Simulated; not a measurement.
## KMgF3, pressure series

Take KMgF3 in the cubic perovskite structure (space group Pm-3m, No. 221; a = 4.054 Å) as the base.

Cell and atoms are relaxed at each pressure.

Calculations: PBE (PAW; 420 eV plane waves; without spin-orbit coupling).

```
pressure (GPa)  band gap (eV)
--------------  -------------
-2                       6.73
-1                       6.85
0                        6.96
0.3                      6.99
0.7                         ?
3                        7.26
5                        7.44
7.5                      7.65
10                       7.85
```

Problem. Fit E_g = E₀ + αP + βP² to the rows shown and predict the withheld row.

Solution. Least squares on the printed values gives E₀ = 6.96 eV, α = 106 meV/GPa, β = -1.7 meV/GPa² (largest residual 0.01 eV); this predicts 7.03 eV, and the run gives 7.03 eV, in agreement.

Load acts through the strain it causes; cell and atoms are relaxed under it. Stability against distortions was not tested. Competing high-pressure phases were not computed.
